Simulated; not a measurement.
**NaCl: response to strain**

Base system: NaCl in the rock salt structure (space group Fm-3m, No. 225; a = 5.608 Å). Axes: x, y, z lie along the cube axes.

Strains are applied to the cell and any free atomic positions relax; under biaxial strain the out-of-plane vector relaxes too; under stress the whole cell relaxes.

Level of theory: Kohn–Sham DFT with the r2SCAN functional, run with PAW and 500 eV plane waves, spin-orbit coupling left out.

Notes on the quantities. pressure: mean of the normal stresses, compression positive; energy relative to the base: free energy F.

| variant | pressure | shortest interatomic distance | energy relative to the base |
|---|---|---|---|
| base | 0.0 kbar | 2.804 Å | 0 meV/atom |
| biaxial strain −4.78 %, plane normal [001], relaxed out of plane | 29.8 kbar | 2.670 Å | +26 meV/atom |
| biaxial strain −2.54 %, plane normal [001], relaxed out of plane | ? | ? | ? |
| biaxial strain +0.52 %, plane normal [001], relaxed out of plane | -2.2 kbar | 2.798 Å | +0.2 meV/atom |
| biaxial strain +0.99 %, plane normal [001], relaxed out of plane | -4.1 kbar | 2.793 Å | +0.9 meV/atom |
| biaxial strain +3.98 %, plane normal [001], relaxed out of plane | -13.2 kbar | 2.763 Å | +12 meV/atom |
| biaxial strain −1.69 %, plane normal [111], relaxed out of plane | 5.9 kbar | 2.785 Å | +2.0 meV/atom |
| isotropic strain +1.82 % | -13.1 kbar | 2.855 Å | +5.3 meV/atom |
| tensor shear ε_xy = −2.47 % | 0.1 kbar | 2.804 Å | +2.3 meV/atom |
| uniaxial stress, 0.5 GPa compression along z | – | 2.780 Å | +0.3 meV/atom |

Problem. What belongs in the blanks?

Solution. 
- biaxial strain −2.54 %, plane normal [001], relaxed out of plane, pressure: 13.5 kbar
- biaxial strain −2.54 %, plane normal [001], relaxed out of plane, shortest interatomic distance: 2.733 Å
- biaxial strain −2.54 %, plane normal [001], relaxed out of plane, energy relative to the base: +6.6 meV/atom

Stability under load was not tested beyond the relaxation.
